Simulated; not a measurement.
Consider AlN in the wurtzite structure (space group P6_3mc, No. 186; a = 3.1298 Å, c = 5.0173 Å). Axes: x lies along a and z along c of the hexagonal cell.

(Cell as relaxed with PBE.)

Levels (PAW, earlier PAW set): PBE (420 eV, no spin-orbit coupling); r2SCAN (500 eV, no SOC).

Each level relaxes its own structure.

```
base                      PBE    r2SCAN
-------------------  --------  --------
volume per atom      10.64 Å³  10.40 Å³
lattice parameter a   3.130 Å   3.107 Å
band gap              4.04 eV   4.87 eV
```

One thing is altered: uniaxial strain ε_yy = +2.37 %, all other strain components held at zero; the atoms relax in the strained cell.

```csv
quantity,PBE,r2SCAN
"stress (xx, yy, zz, yz, xz, xy; compression positive)","(-2.69, -8.53, -2.21, 0.00, 0.00, 0.00) GPa",?
electron mass,"0.29 mₑ along x, 0.28 mₑ along y, 0.28 mₑ along z (at Γ)",?
band gap,3.78 eV,?
```

**Question.** Predict the r2SCAN column.

**Answer.** 
- stress (xx, yy, zz, yz, xz, xy; compression positive), r2SCAN: (-2.91, -9.33, -2.39, 0.00, 0.00, 0.00) GPa
- electron mass, r2SCAN: 0.30 mₑ along x, 0.29 mₑ along y, 0.29 mₑ along z (at Γ)
- band gap, r2SCAN: 4.59 eV

PBE's band gap lies 0.818 eV below r2SCAN's. Neither level is exact; r2SCAN is the comparison here, not a measurement.

Effective masses come from finite differences of ±0.01 Å⁻¹. Whether these cells are dynamically stable was not tested.
